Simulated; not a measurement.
A bare W wire along [100], 37 atoms a period, stretched and compressed along its axis from its relaxed period of 3.134 Å, atoms relaxed at each length.

Calculation: PBE (plane waves to 420 eV, PAW). Mesh 1×1×20. No spin polarisation, so a magnetic state wasn't tested. One-dimensional cell, images about 11 Å apart. An idealised model, cut from the bulk lattice. Only distortions within the start's symmetry and period were free. Values not marked SOC lack spin–orbit coupling. Buckling under compression is shut out by symmetry and the short period. Energies are free energies at a Fermi–Dirac width of 0.05 eV, from the unstrained cell.

```csv
strain (%),energy (meV a period),axial force (nN)
-3.0,+549,-19.35
-1.5,+132,-9.19
0.0,0,+0.02
+1.5,?,?
+3.0,?,?
+6.0,+1831,+28.28
```

Question: Complete the blanks.

Answer: 
- +1.5, energy (meV a period): +127
- +1.5, axial force (nN): +8.56
- +3.0, energy (meV a period): +495
- +3.0, axial force (nN): +16.35
